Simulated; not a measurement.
Step 8 of a relaxation of a melt-quenched model of amorphous Si64H8 on silicon (111). It is a model cell: composition and starting density were chosen by hand.

```
CELL_PARAMETERS angstrom
      7.73575     0.00000     0.00000
      0.00000    13.39871     0.00000
      0.00000     0.00000    25.98863
ATOMIC_POSITIONS crystal
  Si 0.27787 0.10749 0.00979
  Si 0.00340 0.34778 0.01780
  Si 0.26090 0.59445 0.01464
  Si 0.99797 0.85201 0.01398
  Si 0.76640 0.10068 0.00445
  Si 0.50841 0.35163 0.01669
  Si 0.76705 0.59771 0.01945
  Si 0.48921 0.84967 0.01505
  Si 0.01749 0.02232 0.03860
  Si 0.25858 0.26772 0.04585
  Si 0.01375 0.51291 0.04824
  Si 0.24352 0.76332 0.04373
  Si 0.51824 0.01857 0.04158
  Si 0.75336 0.26110 0.04428
  Si 0.51172 0.51643 0.04707
  Si 0.74807 0.76900 0.04348
  Si 0.00576 0.01949 0.13185
  Si 0.25195 0.26647 0.13660
  Si 0.00307 0.51509 0.13851
  Si 0.24565 0.76670 0.13436
  Si 0.50608 0.01790 0.13375
  Si 0.74901 0.26300 0.13556
  Si 0.50284 0.51726 0.13738
  Si 0.74730 0.76891 0.13431
  Si 0.00132 0.18288 0.16642
  Si 0.25393 0.43192 0.16711
  Si 0.99619 0.68414 0.16443
  Si 0.25271 0.93475 0.16372
  Si 0.49982 0.18204 0.16746
  Si 0.75005 0.42971 0.16605
  Si 0.49769 0.68592 0.16419
  Si 0.75542 0.93557 0.16492
  Si 0.99828 0.18247 0.25798
  Si 0.24944 0.43121 0.25732
  Si 0.99476 0.68392 0.25451
  Si 0.24827 0.93541 0.25611
  Si 0.49775 0.18200 0.25897
  Si 0.74447 0.42968 0.25709
  Si 0.49512 0.68700 0.25426
  Si 0.74877 0.93497 0.25732
  Si 0.24720 0.10043 0.29015
  Si 0.99752 0.34972 0.28748
  Si 0.24698 0.60022 0.28168
  Si 0.99905 0.84918 0.28607
  Si 0.74866 0.10049 0.29010
  Si 0.49458 0.34782 0.29071
  Si 0.74246 0.59928 0.28141
  Si 0.49583 0.85156 0.28786
  Si 0.24974 0.09794 0.38242
  Si 0.99167 0.35098 0.37851
  Si 0.24663 0.60002 0.37081
  Si 0.99878 0.84632 0.37750
  Si 0.73615 0.09790 0.38209
  Si 0.48586 0.34939 0.38308
  Si 0.73704 0.59689 0.37082
  Si 0.48694 0.85725 0.38048
  Si 0.99248 0.01292 0.40701
  Si 0.23136 0.26602 0.41480
  Si 0.99240 0.52251 0.40114
  Si 0.24504 0.75939 0.40881
  Si 0.49384 0.01764 0.42030
  Si 0.74275 0.26910 0.40998
  Si 0.49025 0.51922 0.40700
  Si 0.73825 0.76377 0.39815
  Si 0.53803 0.48312 0.70109
  Si 0.63209 0.11591 0.67450
  Si 0.46240 0.85817 0.92513
  Si 0.97648 0.96282 0.63227
  Si 0.21111 0.06323 0.65629
  Si 0.17411 0.27903 0.50750
  Si 0.53069 0.83269 0.68322
  Si 0.21516 0.46116 0.86259
  Si 0.00981 0.68141 0.89480
  Si 0.20142 0.91622 0.88445
  Si 0.71756 0.77681 0.56582
  Si 0.30105 0.32565 0.74391
  Si 0.93627 0.68158 0.68144
  Si 0.76959 0.43443 0.88473
  Si 0.46774 0.86587 0.59503
  Si 0.45647 0.04101 0.60714
  Si 0.25392 0.59369 0.92304
  Si 0.63146 0.69345 0.81140
  Si 0.45097 0.65804 0.68176
  Si 0.71096 0.65347 0.50200
  Si 0.57379 0.15897 0.85012
  Si 0.98729 0.57443 0.48811
  Si 0.95091 0.46612 0.81349
  Si 0.16028 0.86693 0.79816
  Si 0.07507 0.21548 0.67176
  Si 0.24332 0.67863 0.49132
  Si 0.19324 0.29025 0.88284
  Si 0.84416 0.46208 0.69330
  Si 0.12410 0.38916 0.67736
  Si 0.61153 0.33475 0.82824
  Si 0.65768 0.86856 0.81121
  Si 0.11446 0.69567 0.80791
  Si 0.42034 0.91410 0.75775
  Si 0.02679 0.00561 0.49686
  Si 0.34735 0.16052 0.92301
  Si 0.95086 0.32676 0.93039
  Si 0.89249 0.92881 0.76694
  Si 0.73848 0.08426 0.76290
  Si 0.19424 0.64448 0.63295
  Si 0.80962 0.33878 0.75944
  Si 0.11303 0.08241 0.88061
  Si 0.78185 0.58561 0.92893
  Si 0.46542 0.55477 0.49673
  Si 0.97038 0.19489 0.75465
  Si 0.48778 0.69189 0.89226
  Si 0.88080 0.12989 0.61961
  Si 0.53960 0.28435 0.69072
  Si 0.84110 0.85231 0.68911
  Si 0.21758 0.47208 0.60233
  Si 0.99108 0.41975 0.53418
  Si 0.80787 0.10284 0.90935
  Si 0.96351 0.84238 0.92475
  Si 0.97396 0.87289 0.55599
  Si 0.76779 0.46749 0.60345
  Si 0.49399 0.39635 0.61916
  Si 0.22009 0.77110 0.56770
  Si 0.41724 0.45447 0.79393
  Si 0.37841 0.62955 0.77358
  Si 0.88054 0.61695 0.76771
  Si 0.71274 0.63774 0.62492
  Si 0.95038 0.16344 0.53199
  Si 0.71635 0.93084 0.89449
  Si 0.77378 0.29266 0.50020
  Si 0.20937 0.18813 0.80907
  H  0.33894 0.27459 0.53800
  H  0.39423 0.02462 0.74939
  H  0.74059 0.75717 0.45866
  H  0.49686 0.10482 0.56135
  H  0.50724 0.35773 0.95882
  H  0.22101 0.00680 0.50429
  H  0.60185 0.30244 0.52651
  H  0.62018 0.66403 0.93821
```

Calculation: PBE, scalar-relativistic without spin-orbit coupling (plane waves to 420 eV, PAW). Sampling: a 2×1×1 Γ-centred mesh; Fermi-Dirac width 0.05 eV; no spin polarisation.

Predict the force on each atom.


```csv
atom,Fx,Fy,Fz
Si1,0.00,-0.02,0.01
Si2,0.00,0.02,-0.01
Si3,0.00,-0.01,0.01
Si4,0.00,0.00,0.00
Si5,-0.01,0.00,-0.02
Si6,0.01,0.00,0.04
Si7,-0.01,0.01,-0.02
Si8,0.00,0.00,0.00
Si9,-0.01,-0.01,-0.01
Si10,0.00,0.01,0.00
Si11,-0.01,-0.01,0.00
Si12,0.00,0.00,0.00
Si13,-0.01,0.00,0.01
Si14,0.01,0.00,0.01
Si15,0.00,-0.01,-0.01
Si16,-0.01,-0.01,0.00
Si17,-0.01,0.00,-0.01
Si18,0.00,-0.01,0.00
Si19,0.00,0.00,0.00
Si20,0.00,-0.01,-0.01
Si21,0.01,0.00,-0.01
Si22,0.00,-0.01,-0.01
Si23,0.00,0.00,0.00
Si24,0.00,0.00,-0.01
Si25,0.00,0.00,0.01
Si26,0.00,0.00,0.00
Si27,0.00,0.00,0.00
Si28,0.00,0.00,-0.01
Si29,0.00,0.00,0.01
Si30,0.00,-0.01,0.01
Si31,0.00,0.00,0.00
Si32,0.00,0.00,0.01
Si33,0.00,0.00,-0.02
Si34,0.00,0.00,0.00
Si35,0.00,-0.01,-0.01
Si36,0.00,0.00,0.00
Si37,0.00,0.00,0.00
Si38,0.00,0.00,0.00
Si39,0.00,-0.01,-0.01
Si40,0.00,0.00,0.01
Si41,0.01,0.01,0.00
Si42,0.00,0.00,0.01
Si43,0.00,-0.01,0.01
Si44,0.00,0.00,0.00
Si45,-0.01,0.00,0.01
Si46,-0.01,-0.01,0.00
Si47,0.00,0.00,0.00
Si48,0.00,0.00,-0.01
Si49,-0.01,0.00,0.01
Si50,0.00,0.00,-0.01
Si51,0.00,0.00,-0.01
Si52,0.01,0.00,-0.01
Si53,0.01,0.01,0.02
Si54,0.01,0.01,-0.01
Si55,0.00,-0.02,0.00
Si56,-0.01,-0.01,0.03
Si57,-0.01,0.00,0.03
Si58,-0.01,-0.01,0.00
Si59,0.00,0.01,-0.01
Si60,0.00,-0.01,0.01
Si61,0.00,-0.02,-0.05
Si62,0.01,0.00,0.01
Si63,-0.01,0.00,0.00
Si64,-0.01,-0.01,-0.10
Si65,-0.26,0.05,-0.05
Si66,0.03,0.04,0.00
Si67,-0.01,0.00,0.00
Si68,-0.06,-0.02,-0.05
Si69,0.00,-0.08,0.06
Si70,-0.01,-0.02,-0.05
Si71,0.00,-0.02,-0.02
Si72,-0.02,0.02,0.02
Si73,0.01,-0.01,0.03
Si74,0.01,0.01,0.00
Si75,-0.01,0.00,0.00
Si76,-0.05,-0.12,0.16
Si77,-0.01,-0.06,0.01
Si78,0.01,-0.05,0.04
Si79,0.02,0.01,0.00
Si80,0.02,-0.07,0.06
Si81,0.02,-0.02,-0.01
Si82,0.00,0.01,-0.03
Si83,-0.01,0.03,0.02
Si84,0.03,0.03,-0.02
Si85,-0.03,0.02,-0.06
Si86,0.00,0.00,0.00
Si87,-0.03,0.01,-0.03
Si88,0.00,0.01,0.01
Si89,0.03,-0.04,0.00
Si90,0.02,-0.02,0.03
Si91,0.11,0.20,0.04
Si92,0.36,-0.06,-0.14
Si93,0.03,-0.04,-0.03
Si94,-0.04,0.03,0.00
Si95,-0.02,-0.01,0.01
Si96,-0.02,0.05,-0.01
Si97,-0.03,0.01,-0.02
Si98,-0.03,-0.01,0.01
Si99,-0.03,-0.09,0.02
Si100,-0.07,-0.18,-0.05
Si101,0.00,0.02,-0.01
Si102,-0.04,0.02,0.01
Si103,-0.01,0.01,0.01
Si104,0.11,0.11,0.19
Si105,0.01,0.00,0.01
Si106,0.05,-0.07,-0.03
Si107,-0.01,0.00,0.01
Si108,-0.03,-0.02,0.00
Si109,-0.04,0.03,0.03
Si110,0.00,-0.03,0.02
Si111,-0.06,-0.04,-0.16
Si112,0.00,0.02,0.00
Si113,-0.02,0.01,0.00
Si114,0.02,0.02,-0.10
Si115,0.03,0.07,0.03
Si116,-0.01,0.00,-0.01
Si117,0.02,0.01,-0.01
Si118,-0.10,-0.03,0.05
Si119,0.00,0.15,0.19
Si120,0.01,0.00,-0.01
Si121,0.07,0.05,-0.11
Si122,-0.03,-0.04,0.00
Si123,0.01,0.03,0.07
Si124,0.04,0.03,-0.04
Si125,0.00,-0.02,0.01
Si126,0.01,-0.02,0.00
Si127,0.03,-0.01,-0.02
Si128,0.01,0.07,-0.06
H129,0.06,0.00,0.04
H130,0.03,0.02,0.01
H131,0.02,-0.02,0.11
H132,-0.01,0.08,-0.06
H133,-0.01,-0.01,-0.04
H134,0.03,0.01,-0.01
H135,-0.05,0.01,0.02
H136,-0.03,0.07,0.00
```
(forces in eV/Å)
